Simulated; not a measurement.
Consider a 20-atom cell of Ba(Zr,Hf)S3 started in the GdFeO3-type perovskite structure, site fractions Zr 0.500, Hf 0.500, short-range order -0.33 in the first shell of the mixed sites (0 is random, a negative value favours unlike neighbours), space group P2_1/m at the end, an ordered arrangement that its symmetry holds. Its start:

```
CELL_PARAMETERS angstrom
     -0.00035     0.00000     7.05155
      7.11065     0.00000    -0.00036
      0.00000    10.02656     0.00000
ATOMIC_POSITIONS crystal
  Ba 0.01052 0.04385 0.25000
  Ba 0.98948 0.95615 0.75000
  Ba 0.51149 0.45586 0.75000
  Ba 0.48851 0.54414 0.25000
  Hf 0.50000 0.00000 0.00000
  Zr 0.00000 0.50000 0.00000
  Zr 0.00000 0.50000 0.50000
  Hf 0.50000 0.00000 0.50000
  S  0.56444 0.99189 0.25000
  S  0.43556 0.00811 0.75000
  S  0.06466 0.50761 0.75000
  S  0.93534 0.49239 0.25000
  S  0.78770 0.20983 0.96716
  S  0.21230 0.79017 0.03284
  S  0.29105 0.28682 0.03288
  S  0.70895 0.71318 0.96712
  S  0.70895 0.71318 0.53288
  S  0.29105 0.28682 0.46712
  S  0.21230 0.79017 0.46716
  S  0.78770 0.20983 0.53284
```

Methods: PBE (plane waves to 420 eV, PAW); PBE with spin-orbit coupling (plane waves to 420 eV, PAW); HSE06 (plane waves to 420 eV, PAW). Geometries and values that name no level are of the first. Values not marked SOC have no spin–orbit coupling; PBE gaps are too small against experiment. Its k-point mesh 3×3×2, Fermi–Dirac width 0.01 eV. HSE06 ran on meshes of its own (2×2×2); its edges and gaps are taken over the mesh and over extra points off it, mostly where PBE has its edges.

Task: Predict the alloy's volume, bond lengths and gap.

Result: The volume per atom comes out as 25.06 Å³. The Ba–S bonds comes out as 3.299 Å on average, from 3.158 to 3.438 (32), the Ba–Zr bonds is 4.343 Å on average, from 4.080 to 4.638 (16) and the Ba–Hf bonds is 4.343 Å on average, from 4.077 to 4.641 (16). The Hf–S bonds is 2.544 Å on average, from 2.539 to 2.548 (12), the PBE gap over the mesh and listed points off it is 1.14 eV and the HSE06 gap (2×2×2 mesh) is 1.94 eV. The PBE+SOC gap over the mesh and listed points off it is 1.08 eV.
